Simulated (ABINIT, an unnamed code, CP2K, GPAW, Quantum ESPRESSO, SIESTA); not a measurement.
**One structure in several programs: K (Im-3m, 1 atom in the cell)**

Self-consistent single point.

```yaml
crystal:
  lattice:
    - [-2.75880, 2.75880, 2.75880]
    - [2.75880, -2.75880, 2.75880]
    - [2.75880, 2.75880, -2.75880]
  atoms:
    - { symbol: K, position: [0.00000, 0.00000, 0.00000] }
```

All programs got the same cell, k-point mesh and kind of occupations (in the unnamed code's words: kpoints.mp_grid.grid = 11 11 11; scf.occupations.method = gaussian; scf.occupations.width = 0.1 eV); potentials, basis and cutoffs are each program's usual ones.

```tsv
code	model	pressure (GPa)	k-points	cutoff
Quantum ESPRESSO	PBE, PSlibrary ultrasoft (PBE) pseudopotentials	-0.43	56	50 Ry
CP2K	PBE, GPW, DZVP-MOLOPT-SR-GTH basis, GTH-PBE potentials (GTH_POTENTIALS)	-0.27	666	grid 500 Ry
unnamed code	PBE, default PAW files	-0.37	56	420 eV
GPAW	PBE, GPAW PAW datasets PBE (gpaw-data 1.0.1)	-0.39	56	550 eV
ABINIT	PBE, norm-conserving pseudopotentials (PseudoDojo nc-sr-05 PBE standard)	-0.37	56	37 Ha
SIESTA	GGA PBE, numerical atomic orbitals TZP, PseudoDojo PBE standard norm-conserving potentials (rewritten from UPF to PSML)	-0.28	666	grid 400 Ry
```

The spread over the programs that give each value: pressure within 0.16 GPa.

The starting cell comes from a database of computed structures (which also holds hypothetical and non-ambient phases and stackings), without a prior relaxation at this level. Its lattice was rescaled by a random factor within 2.5 % of one.

Task: Why do the programs differ, and what cannot be compared?

Result: Differences of this kind can come from the potentials, where these differ, and from what each basis and cutoff leave unconverged. The zero of total energies and Fermi levels follows the potentials and each program's conventions, so they are not compared here. CP2K and SIESTA use small atom-centred bases, whose incompleteness enters pressures, forces and empty levels differently from a plane-wave cutoff. The unnamed code's pressure is given at a fixed set of plane waves, as the other plane-wave codes print theirs. The programs reduce the same mesh by symmetry to different extents, which changes the work and not the result.

Left out of this page: Elk and FLEUR (not drawn, or without a comparable value).

The unnamed code is a quantum-chemistry and plane-wave program.

Keys are those of the unnamed code.
